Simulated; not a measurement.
**One H on a slab of composition TiSi (16 atoms a cell, 8.9 Å from the lowest to the highest atom), built from the crystal TiSi of space group 62, at the in-plane lattice given, started with H 1.6 Å from Si**

These are PBE (plane waves to 420 eV, PAW) values and carry that method's errors.

Model: 17-atom slab, 8x5x1 mesh, Fermi-Dirac 0.1 eV, dipole correction, 6 atoms held, the rest relaxed; no symmetry held; no spin, no spin-orbit, no U, no dispersion correction.

End structure:

```
CELL_PARAMETERS angstrom
      3.63174     0.00000     0.00000
      0.00000     6.51223     0.00000
      0.00000     0.00000    28.00000
ATOMIC_POSITIONS crystal
  Ti 0.75000 0.32432 0.33437
  Ti 0.25000 0.67568 0.28864
  Ti 0.25002 0.17488 0.42319
  Ti 0.75000 0.82432 0.37780
  Si 0.75001 0.45591 0.42702
  Si 0.25000 0.54393 0.37488
  Si 0.25000 0.04393 0.33729
  Si 0.75000 0.95607 0.28571
  Ti 0.74997 0.32719 0.51461
  Ti 0.25002 0.67507 0.46826
  Ti 0.24999 0.17637 0.59936
  Ti 0.74995 0.82919 0.55732
  Si 0.74997 0.46035 0.60962
  Si 0.24996 0.54328 0.55514
  Si 0.24999 0.04362 0.51575
  Si 0.75001 0.95632 0.46406
  H  0.74972 0.70832 0.62326
```

```
Item                                                                                                   Result
--------------------------------------------------------------  ---------------------------------------------
adsorption energy against ½ H2(g)                                                                  -25 kJ/mol
work function of the top face                                                                         3.86 eV
change of the work function                                                                          -0.21 eV
shift of the top vacuum level against the same slab when clean                                       -0.21 eV
energy released by relaxation                                                                         1.16 eV
height of the binding atom over the top host atoms                                                    0.526 Å
nearest host atoms of the binding atom                               Si at 1.66 Å, Ti at 2.01 Å, Si at 2.84 Å
host atoms bonded to the adsorbate at the end                                                         Si + Ti
largest move of a host atom from the clean slab                                                        0.17 Å
note                                                            the adsorbate left its starting site by 1.6 Å
cost                                                                             very roughly 26 core-minutes
```

A negative energy means that adsorption releases energy.
